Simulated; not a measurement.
Here is the system:

```
CELL_PARAMETERS angstrom
      6.64217     0.00000     0.00000
      0.00000     6.64217     0.00000
      0.00000     0.00000     9.47086
ATOMIC_POSITIONS crystal
  Si 0.33551 0.33551 0.50000
  Si 0.83551 0.16449 0.25000
  Si 0.16449 0.83551 0.75000
  Si 0.66449 0.66449 0.00000
  Te 0.21233 0.22047 0.73974
  Te 0.71233 0.27953 0.01026
  Te 0.28767 0.72047 0.51026
  Te 0.78767 0.77953 0.23974
  Te 0.77953 0.78767 0.76026
  Te 0.27953 0.71233 0.98974
  Te 0.72047 0.28767 0.48974
  Te 0.22047 0.21233 0.26026
```

No spin polarisation.

Calculations: DFT with PBE, PAW potentials and a 420 eV plane-wave cutoff, no spin-orbit coupling. Γ-centred 4×4×3 mesh, Fermi–Dirac width 0.05 eV.

Predict the band gap, valence-band top at Γ and gap character.

The band gap comes out as 0.72 eV and the valence-band top at Γ (three highest levels, from the VBM) comes out as 0.00, -0.17, -0.17 eV. The gap character is indirect, Γ → M.

Spin-orbit coupling, missing from the scalar runs, can matter with Te. No phonon test of stability was made. The cell was made from SiO2 by this change: O → Te; the result is a hypothetical phase, not in the database extracts checked.
